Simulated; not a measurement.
The reference is SnTeO3 (space group R3c, No. 161; a = 6.354 Å, c = 13.401 Å (hexagonal axes); a hypothetical phase, not in the database extracts checked).

Computed with PBEsol (PAW, scalar-relativistic without spin-orbit coupling).

Before the change:

The volume per atom is 15.62 Å³ and the band gap comes out as 2.18 eV. The smallest direct gap is 2.39 eV and the gap character is indirect, Γ → S₀.

It is then changed as follows: cell and atoms relaxed at a pressure of 0.7 GPa.

### Question
What happens to the volume per atom, band gap, smallest direct gap and gap character?

### Answer
The volume per atom falls by 0.27 Å³ to 15.35 Å³; the band gap falls by 0.03 eV (2.18 eV → 2.15 eV); the smallest direct gap drops by 0.04 eV (2.39 eV → 2.35 eV); the gap character stays the same: indirect, Γ → S₀.

With Te present, leaving out spin-orbit coupling can change the band edges. Load acts through the strain it causes; cell and atoms are relaxed under it. Stability against distortions was not tested.
